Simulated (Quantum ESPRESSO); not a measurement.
Input and output of a self-consistent single point for Hf₃N₄ (I-43d, 14 atoms in the cell) (Quantum ESPRESSO).

Computed with PBE, SSSP 1.1.2 precision (PBE) pseudopotentials (plane waves; Quantum ESPRESSO).

The change in words: lattice scaled by 1.015; ecutwfc: 75 Ry → 45 Ry. Reference geometry:
```yaml
crystal:
  lattice:
    - [-3.40758, 3.40758, 3.40758]
    - [3.40758, -3.40758, 3.40758]
    - [3.40758, 3.40758, -3.40758]
  atoms:
    - { symbol: Hf, position: [0.87500, 0.25000, 0.12500] }
    - { symbol: Hf, position: [0.75000, 0.37500, 0.62500] }
    - { symbol: Hf, position: [0.62500, 0.75000, 0.37500] }
    - { symbol: Hf, position: [0.25000, 0.12500, 0.87500] }
    - { symbol: Hf, position: [0.12500, 0.87500, 0.25000] }
    - { symbol: Hf, position: [0.37500, 0.62500, 0.75000] }
    - { symbol: N, position: [0.50000, 0.00000, 0.63366] }
    - { symbol: N, position: [0.00000, 0.13366, 0.50000] }
    - { symbol: N, position: [0.86634, 0.86634, 0.86634] }
    - { symbol: N, position: [0.13366, 0.50000, 0.00000] }
    - { symbol: N, position: [0.00000, 0.63366, 0.50000] }
    - { symbol: N, position: [0.50000, 0.00000, 0.13366] }
    - { symbol: N, position: [0.63366, 0.50000, 0.00000] }
    - { symbol: N, position: [0.36634, 0.36634, 0.36634] }
```

Reference input (self-consistent single point, DFT, PBE, plane waves, SSSP 1.1.2 precision (PBE) pseudopotentials): ecutwfc = 75 Ry; occupations = fixed; potentials = {Hf: Hf-sp.oncvpsp.upf, N: N.oncvpsp.upf}; K_POINTS = automatic 5 5 5 0 0 0; nbnd = 58; conv_thr = 1e-10 Ry. This run's input differs from it in these lines:

```diff
@@ -13,3 +13,3 @@
  ntyp = 2
- ecutwfc = 75
+ ecutwfc = 45
  occupations = 'fixed'
@@ -41,5 +41,5 @@
 CELL_PARAMETERS angstrom
-  -3.40757700     3.40757700     3.40757700
-   3.40757700    -3.40757700     3.40757700
-   3.40757700     3.40757700    -3.40757700
+  -3.45869100     3.45869100     3.45869100
+   3.45869100    -3.45869100     3.45869100
+   3.45869100     3.45869100    -3.45869100
```

Log, with long lists cut:

```
     Self-consistent Calculation

     iteration #  1     ecut=    45.00 Ry     beta= 0.70

---- Real-time Memory Report at c_bands before calling an iterative solver
           148 MiB given to the printing process from OS
           104 MiB allocation reported by mallinfo(arena+hblkhd)
------------------

     total energy              =    -841.53277036 Ry
     estimated scf accuracy    <       4.93996251 Ry

     iteration #  2     ecut=    45.00 Ry     beta= 0.70

---- Real-time Memory Report at c_bands before calling an iterative solver
           160 MiB given to the printing process from OS
   [... lines left out ...]

---- Real-time Memory Report at c_bands before calling an iterative solver
           173 MiB given to the printing process from OS
           141 MiB allocation reported by mallinfo(arena+hblkhd)
------------------

     total energy              =    -844.11107074 Ry
     estimated scf accuracy    <          1.9E-09 Ry

     iteration # 13     ecut=    45.00 Ry     beta= 0.70

---- Real-time Memory Report at c_bands before calling an iterative solver
           173 MiB given to the printing process from OS
           141 MiB allocation reported by mallinfo(arena+hblkhd)
------------------
     End of self-consistent calculation

     highest occupied, lowest unoccupied level (ev):    14.8127   15.9177

!    total energy              =    -844.11107074 Ry
     estimated scf accuracy    <          1.7E-11 Ry

     convergence has been achieved in  13 iterations

     Forces acting on atoms (cartesian axes, Ry/au):

     atom    1 type  1   force =    -0.00000000    0.00000000    0.00000000
     atom    2 type  1   force =    -0.00000000   -0.00000000   -0.00000000
     atom    3 type  1   force =     0.00000000    0.00000000    0.00000000
     atom    4 type  1   force =     0.00000000    0.00000000   -0.00000000
     atom    5 type  1   force =    -0.00000000    0.00000000    0.00000000
     atom    6 type  1   force =     0.00000000   -0.00000000   -0.00000000
   [... lines left out ...]

     Total force =     0.056253     Total SCF correction =     0.000001

          total   stress  (Ry/bohr**3)                   (kbar)     P=     -412.85
  -0.00280647   0.00000000   0.00000000         -412.85        0.00        0.00
   0.00000000  -0.00280647   0.00000000            0.00     -412.85        0.00
   0.00000000   0.00000000  -0.00280647            0.00        0.00     -412.85

   JOB DONE.
```

The run converged in 13 iterations. Against the reference run the free energy goes up by 434 meV/atom, the pressure goes from -10.35 to -41.28 GPa, the largest force goes from 0.272 to 0.511 eV/Å and the gap on the mesh moves little (1.099 to 1.105 eV). Two changes are mixed here: most of the rise in energy comes from the cutoff of 45 Ry, which is too low for these norm-conserving potentials, and not from the stretched lattice. The pressure also holds a basis-set error (Pulay stress), so it isn't the material's response to the stretch alone. The full log also holds: “c_bands:  1 eigenvalues not converged”.

The starting cell comes from a database of computed structures (which also holds hypothetical and non-ambient phases and stackings), without a prior relaxation at this level. Its lattice was rescaled by a random factor within 2.5 % of one. For this run, on top of that: lattice scaled by 1.015. Spin-orbit coupling is off.

Cost on one core of a shared machine: roughly 2 min.
